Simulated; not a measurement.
A computed series for hypothetical CdI2 type ReTe2: pressure series

Base system: ReTe₂ in the CdI2 type structure (space group P-3m1, No. 164; a hypothetical phase, not in the database extracts checked; layered, stacked along the Cartesian z axis).

```yaml
crystal:
  lattice:
    - [3.67847, 0.00000, 0.00000]
    - [-1.83923, 3.18565, 0.00000]
    - [0.00000, 0.00000, 5.86320]
  atoms:
    - { symbol: Re, position: [0.00000, 0.00000, 0.00000] }
    - { symbol: Te, position: [0.33333, 0.66667, 0.27383] }
    - { symbol: Te, position: [0.66667, 0.33333, 0.72617] }
```

Cell and atoms are relaxed at each pressure.

Method: PBEsol-D3(BJ) (plane waves to 420 eV, PAW, without spin-orbit coupling).

Notes on the quantities. enthalpy: H = E + PV relative to the base's energy.

```csv
change,lattice parameter a,c/a ratio,enthalpy
base,6.951 bohr,1.594,–
pressure −2 GPa,7.036 bohr,1.587,-0.29 eV/atom
pressure −1 GPa,6.995 bohr,1.589,-0.14 eV/atom
pressure 0.3 GPa,6.938 bohr,1.596,+0.04 eV/atom
pressure 0.7 GPa,6.918 bohr,1.601,+0.10 eV/atom
pressure 1.5 GPa,6.872 bohr,1.615,+0.21 eV/atom
pressure 3 GPa,6.114 bohr,2.173,+0.36 eV/atom
pressure 5 GPa,6.069 bohr,2.172,+0.62 eV/atom
pressure 7.5 GPa,6.018 bohr,2.174,+0.94 eV/atom
pressure 10 GPa,5.971 bohr,2.178,+1.25 eV/atom
```

From pressure 3 GPa on, the axis ratios lie over 15 % from the base's, so the cell there is far from its starting form. Load acts through the strain it causes; cell and atoms are relaxed under it. No phonon test of stability was made. Competing high-pressure phases were not computed. The final runs are not spin-polarised. An odd electron count without spin: ReTe2. Along this pressure series the structure jumps between pressure 1.5 GPa and pressure 3 GPa; cells beyond that are another form of it. That form has a lower energy E than the base even while compressed at 7.5 GPa, so the base is only a metastable form at zero pressure. The jump shows where the relaxation left that form, not an equilibrium transition pressure. ReTe2 has a high density of states at the Fermi level and may be magnetic at this level. The program warned that a D3 coordination switch lies within reach, so dispersion energies are less smooth here.

The program is an electronic-structure code.
